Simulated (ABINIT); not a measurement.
ABINIT run on the (100) slab of LiI (cut from a parent of space group no. 225; 4 atoms in the cell): self-consistent single point.

Method: PBE, PAW (JTH v2.0 PBE PAW) (plane waves; ABINIT 10.0.3).

```xyz
4
Lattice="4.2781 0.0000 0.0000 -4.2781 4.2781 0.0000 0.0000 0.0000 17.0250" Properties=species:S:1:pos:R:3 pbc="T T T"
I      0.0000     0.0000     7.0000
I     -2.1390     2.1390    10.0250
Li     0.0000     0.0000    10.0250
Li    -2.1390     2.1390     7.0000
```

Reference input (self-consistent single point, DFT, PBE, plane waves, PAW (JTH v2.0 PBE PAW)): pseudos = [I.GGA_PBE-JTH.xml, Li.GGA_PBE-JTH.xml]; ecut = 20 Ha; pawecutdg = 40 Ha; occopt = 3; tsmear = 0.05 eV; ngkpt = 4 4 1; nshiftk = 1; shiftk = 0 0 0; potentials = JTH v2.0 PBE PAW; nband = 15; kptopt = 1; nstep = 100. This run's input differs from it in these lines:

```diff
@@ -17,4 +17,4 @@
          0.0000000000    0.5000000000    0.4111600000
-ecut 20
-pawecutdg 40
+ecut 14
+pawecutdg 28
 occopt 3
```

Log, with long lists cut:

```
--- !BeginCycle
solver: {iscf: 17, nstep: 100, nline: 4, wfoptalg: 10, }
tolerances: {tolvrs: 1.00E-08, }
...

     iter   Etot(hartree)      deltaE(h)  residm     nres2
 ETOT  1  -38.510183243655    -3.851E+01 1.083E-01 9.830E-01
 ETOT  2  -38.540303052622    -3.012E-02 1.966E-03 2.141E-01
 ETOT  3  -38.538545673183     1.757E-03 9.465E-04 9.257E-02
 ETOT  4  -38.537740937175     8.047E-04 8.160E-04 1.075E-02
 ETOT  5  -38.537567637172     1.733E-04 5.363E-04 3.487E-03
   [... 8 lines left out ...]
 ETOT 14  -38.537361642186    -8.155E-06 5.943E-05 1.987E-06
 ETOT 15  -38.537367714165    -6.072E-06 3.454E-05 1.562E-07
 ETOT 16  -38.537369399051    -1.685E-06 6.695E-05 2.048E-08
 ETOT 17  -38.537369667009    -2.680E-07 3.773E-05 3.744E-09
 At SCF step   17       nres2   =  3.74E-09 < tolvrs=  1.00E-08 =>converged.

 Cartesian components of stress tensor (hartree/bohr^3)
  sigma(1 1)=  2.03502214E-05  sigma(3 2)=  0.00000000E+00
  sigma(2 2)=  2.03502214E-05  sigma(3 1)=  0.00000000E+00
  sigma(3 3)=  6.79173160E-06  sigma(2 1)=  1.25537385E-14

 ----iterations are completed or convergence reached----

 reduced coordinates (array xred) for    4 atoms
       0.000000000000      0.000000000000      0.411160000000
       0.000000000000      0.500000000000      0.588840000000
       0.000000000000      0.000000000000      0.588840000000
       0.000000000000      0.500000000000      0.411160000000
 cartesian forces (eV/Angstrom) at end:
    1      0.00000000000000     0.00000000000000    -0.16965105350841
   [... lines left out ...]
 Fermi (or HOMO) energy (hartree) =  -0.11785   Average Vxc (hartree)=  -0.12945
   [... lines left out ...]
'-kT*entropy'       :  1.56799115441595E-15
total_energy        : -3.85373887939099E+01
total_energy_eV     : -1.04865567943315E+03
...

-Cartesian components of stress tensor (GPa)         [Pressure= -4.6576E-01 GPa]
- sigma(1 1)=  5.98724083E-01  sigma(3 2)=  0.00000000E+00
- sigma(2 2)=  5.98724083E-01  sigma(3 1)=  0.00000000E+00
- sigma(3 3)=  1.99819609E-01  sigma(2 1)=  3.69343677E-10

 Calculation completed.
```

The run converged in 17 iterations. 

The starting cell has typed, rounded lattice constants, without a prior relaxation at this level. The slab is cut from that crystal, and its faces are unrelaxed. Its lattice was rescaled by up to half a per cent. Spin polarisation is off, though cut faces can carry moments; a gap of a slab can lie between surface states.

These are the values that this program gave, and no reference: the one-centre exchange-correlation terms come from a truncated expansion.

Cost on one core of a shared machine: roughly 40 s.
